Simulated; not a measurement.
Take BAs in the zinc blende structure (space group F-43m, No. 216) as the base.

```
CELL_PARAMETERS angstrom
      0.00000     2.38393     2.38393
      2.38393     0.00000     2.38393
      2.38393     2.38393     0.00000
ATOMIC_POSITIONS crystal
  As 0.75000 0.75000 0.75000
  B  0.00000 0.00000 0.00000
```

Cartesian axes are those of the cell as printed.

Method: PBEsol/PAW, no spin-orbit coupling.

It is then changed as follows: the cell is compressed by 2.72 % along z with no lateral relaxation; the atoms relax in the strained cell.

Q: Predict the stress tensor and what it implies for the stiffness.

A: Stress of the strained cell less that of the base (GPa, compression positive):
```
   2.23    0.00    0.00
   0.00    2.23    0.00
   0.00    0.00    7.79
```

Then −Δσ_ii/ε with ε = -0.0272 gives secant stiffness values (nonlinear terms included at this strain): C33 ≈ 286 GPa, C13 ≈ 82 GPa and C23 ≈ 82 GPa.

As a check, the harmonic strain energy −½ V₀ Δσ:ε is 9.0 meV/atom; the computed energy rise is 8.9 meV/atom.

No phonon test of stability was made.
